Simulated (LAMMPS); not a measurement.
MD from the melt across the composition of Cu (fcc) with a share x of Cu sites Ni; each row has its own temperature.

Level of theory: classical MD, pair style eam, the elements' _u3.eam files (universal-3 set of Foiles, Baskes and Daw), run in LAMMPS.

| x | volume | state | enthalpy | self-diffusion coefficient of Cu (not corrected for cell size) | T (K) |
|---|---|---|---|---|---|
| 0.25 | 14.0926 ± 0.0008 Å³/atom | liquid | -3.0179 ± 0.0002 eV/atom | (8.59 ± 0.09) × 10^-5 cm²/s | 2030 |
| 0.5 | 14.022 ± 0.003 Å³/atom | liquid | -3.1839 ± 0.0005 eV/atom | (9.22 ± 0.05) × 10^-5 cm²/s | 2160 |
| 0.75 | 13.939 ± 0.003 Å³/atom | liquid | -3.3506 ± 0.0004 eV/atom | (9.3 ± 0.1) × 10^-5 cm²/s | 2290 |

Caution: a run this short can hold a crystal over, or a liquid under, the potential's own melting point, which these runs don't give.

States go by the mean squared displacement: a species diffuses where it passes 1.5 Å², still rises and gives D over 1e-6 cm²/s; a crystal has left its structure where atoms lie 0.35 Å off their sites on average or a cubic box changes its shape by 3 %, or the axial ratios of another lie 8 % off the starting cell's, which the potential's own relaxation can also do.

Errors of D are the spread over four groups of atoms in one short run; a floor of about 5 %, a picked value, is safer.

Uncertainties are statistical and leave out the potential's own error.
